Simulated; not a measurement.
## OH on the 1x1 (10-10) surface of wurtzite ZnO (cut with top plane O + Zn), one in a 2x1 cell, started at the site 'top Zn'

Host crystal: wurtzite ZnO, with a band gap (PBE, scalar-relativistic without spin-orbit coupling).

These are r2SCAN, at the PBE geometry and the start's symmetry (plane waves to 500 eV, PAW) values and carry that method's errors.

Slab: 34 atoms, 9.4 Å thick at the start under the adsorbate (thin: gaps and levels are the slab's own); k 3x4x1, smearing 0.01 eV, dipole-corrected; single point without symmetry, on the structure that PBE left with the start's symmetry kept, so a lower, less symmetric geometry is not ruled out; spin-polarised, ending with about 0.9 μB a cell, a value that depends on the mesh; orders that need a larger cell were not tried, no spin-orbit, no U, no dispersion correction. The slab shows no gap over 0.04 eV on its mesh. The program's check for a lower electronic state was not made. It is one chosen start, not shown to be the lowest state of the adsorbate.

```json
{
 "adsorption energy against H2O(g) − ½ H2(g) at the same level": "31.1 kcal/mol",
 "change_of_the_step_from_the_bottom_to_the_top_vacuum_level_against_the_clean_slab": "0.19 eV",
 "height of the binding atom over the mean of the host atoms within 0.3 Å of the top one": "1.467 Å",
 "nearest_host_atoms_of_the_binding_atom": "Zn at 2.04 Å, Zn at 2.05 Å, O at 2.61 Å",
 "note": "in the relaxation the adsorbate left its starting site by 1.7 Å"
}
```

A negative adsorption energy means that the adsorbate is more stable on the surface than in its reference.
